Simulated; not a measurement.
## Worked sum: formation energy of the neutral In_Ga in GaN (wurtzite, P6₃mc)

Subject: the formation energy of the neutral In_Ga in GaN (wurtzite, P6₃mc). Reaction: 64 GaN (wurtzite) + In (I4/mmm) → cell A + Ga (Cmce).

A: a supercell of 128 sites of GaN (wurtzite, P6₃mc) with In on a Ga site (4 N at 2.12–2.13 Å); spin state with PBE: run without spin.

Setting: static, neutral cells (PAW) whose structures rest at the PBE level. The program runs with its default PAW set. Other levels take these structures. The lattices are those relaxed with PBE, so at other levels the solids can be strained, which adds to the spread. Larger cells are relaxed from a start prepared with the learned potential CHGNet till forces fall under 0.03 eV/Å, which some starts already meet. A dispersion term (D3(BJ), or D4 for r2SCAN) was computed beside these levels and is taken off wherever the name lacks it. The PAW files were made for PBE and serve at the other functionals too. Space groups of crystals are read within 0.01 Å. Spin-orbit coupling is left out. Mesh and cell size may move defect energies by 0.1 eV or more. The value holds for the reservoirs listed; other chemical potentials shift it. Cell A has symmetry P3m1 within 0.02 Å and got no random move, so less symmetric positions, which may lie lower, weren't tried.

Total energies of the cells in eV, at zero smearing width. They compare only within one column; the weights balance every element.

| cell | atoms | weight | r2SCAN | r2SCAN+D4 |
|---|---|---|---|---|
| A: GaN:In_Ga | 128 | +1 | -269108.09403 | -269126.27417 |
| Ga (Cmce) | 4 | +1/4 | -15161.02595 | -15161.62017 |
| GaN (wurtzite) | 128 | −1 | -267287.79241 | -267305.96879 |
| In (I4/mmm) | 1 | −1 | -5611.81083 | -5611.92069 |

r2SCAN: (-269108.09403) + 1/4 × (-15161.02595) − (-267287.79241) − (-5611.81083) = 1.253 eV.

r2SCAN+D4: (-269126.27417) + 1/4 × (-15161.62017) − (-267305.96879) − (-5611.92069) = 1.210 eV.

What follows from the r2SCAN value: The value above is the Ga-rich limit, with Ga (Cmce) as reservoir. The host forms with -0.65 eV/atom at this level, so before it gives way to its other element Δμ(Ga) can go down to -0.65 × 2 = -1.30 eV (other compounds may narrow the range). The defect releases 1 Ga, so the Ga-poor limit is 1.25 + 1 × (-1.30) = -0.05 eV.

With the reservoirs of the reaction as written, and without entropy terms or charged states, the share of sites that hold the defect in equilibrium is exp(−1.25 eV/k_BT) = 5.0×10^-7 at 1000 K.
